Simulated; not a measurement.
# A computed series for CdI2: response to strain

Consider CdI2 in the CdI2 type structure (space group P-3m1, No. 164; a = 4.153 Å, c = 6.551 Å; layered, stacked along the Cartesian z axis). Axes: x lies along a and z along c of the hexagonal cell.

Strains are applied to the cell and any free atomic positions relax.

Level of theory: PBEsol-D3(BJ), PAW, cutoff 420 eV, spin-orbit coupling left out.

Notes on the quantities. energy relative to the base: free energy F.

```json
[
 {"variant": "base", "largest internal atomic displacement": "–", "energy relative to the base": "0 meV/atom", "gap character": "–"},
 {"variant": "tensor shear ε_xz = +0.29 %", "largest internal atomic displacement": "–", "energy relative to the base": "0.0 meV/atom", "gap character": "indirect, k = (0.111, 0, -0.200) in the run's primitive reciprocal basis → k = (0.444, -0.444, -0.400) in the run's primitive reciprocal basis"},
 {"variant": "tensor shear ε_xz = +1.43 %", "largest internal atomic displacement": "0.025 Å", "energy relative to the base": "+0.7 meV/atom", "gap character": "indirect, k = (0.111, -0.222, 0) in the run's primitive reciprocal basis → k = (0.444, -0.444, -0.400) in the run's primitive reciprocal basis"},
 {"variant": "tensor shear ε_xz = +1.71 %", "largest internal atomic displacement": "0.033 Å", "energy relative to the base": "+1.0 meV/atom", "gap character": "indirect, k = (0.111, -0.222, 0) in the run's primitive reciprocal basis → k = (0.444, -0.444, -0.400) in the run's primitive reciprocal basis"},
 {"variant": "tensor shear ε_xz = +1.14 %", "largest internal atomic displacement": "0.020 Å", "energy relative to the base": "+0.5 meV/atom", "gap character": "indirect, k = (0.111, -0.222, 0) in the run's primitive reciprocal basis → k = (0.444, -0.444, -0.400) in the run's primitive reciprocal basis"},
 {"variant": "tensor shear ε_xz = +0.57 %", "largest internal atomic displacement": "0.011 Å", "energy relative to the base": "+0.1 meV/atom", "gap character": "indirect, k = (0.111, 0, -0.200) in the run's primitive reciprocal basis → k = (0.444, -0.444, -0.400) in the run's primitive reciprocal basis"},
 {"variant": "tensor shear ε_xz = +0.86 %", "largest internal atomic displacement": "0.016 Å", "energy relative to the base": "+0.3 meV/atom", "gap character": "indirect, k = (0.111, -0.222, 0) in the run's primitive reciprocal basis → k = (0.444, -0.444, -0.400) in the run's primitive reciprocal basis"},
 {"variant": "tensor shear ε_xz = +2.00 %", "largest internal atomic displacement": "0.039 Å", "energy relative to the base": "+1.4 meV/atom", "gap character": "indirect, k = (0.111, -0.222, 0) in the run's primitive reciprocal basis → k = (0.444, -0.444, -0.400) in the run's primitive reciprocal basis"}
]
```

Spin-orbit coupling, missing from the scalar runs, can matter with I. No phonon test of stability was made. The k-points of the band edges in the strained cells are points of the Γ-centred 9×9×5 mesh, so they place the edges only roughly, and the jump of the valence band maximum between two mesh points need not be a real change of the band structure.
